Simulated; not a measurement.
Start from CsSnI₃ in the cubic perovskite structure (space group Pm-3m, No. 221; a = 6.271 Å). Axes: x, y, z lie along the cube axes.

Computed with PBE, PAW, 420 eV (no spin-orbit coupling), earlier PAW set.

For the base:

```
Quantity             Value
---------  ---------------
Hole mass  0.048 mₑ (at R)
```

Now apply this change: uniaxial strain ε_yy = +2.74 %, all other strain components held at zero, atoms relaxed at fixed cell.

Q: What does the calculation give for the stress after the change?

A: The stress (xx, yy, zz, yz, xz, xy; compression positive) is (-0.03, -0.76, -0.03, 0.00, 0.00, 0.00) GPa.

Q: Estimate the effect on the energy relative to the base.

A: The energy increases by 2.9 meV/atom.

Q: What happens to the hole mass?

A: The hole mass becomes 0.062 mₑ along y, 0.058 mₑ across (at R) (base: 0.048 mₑ (at R)).

With I present, leaving out spin-orbit coupling can change the band edges. The levels and masses belong to the bands next to the band gap. Masses are band curvatures over ±0.01 Å⁻¹ around the edge. Stability against distortions was not tested. Many cubic perovskites are stable only at high temperature; tilts and polar distortions were not tested.
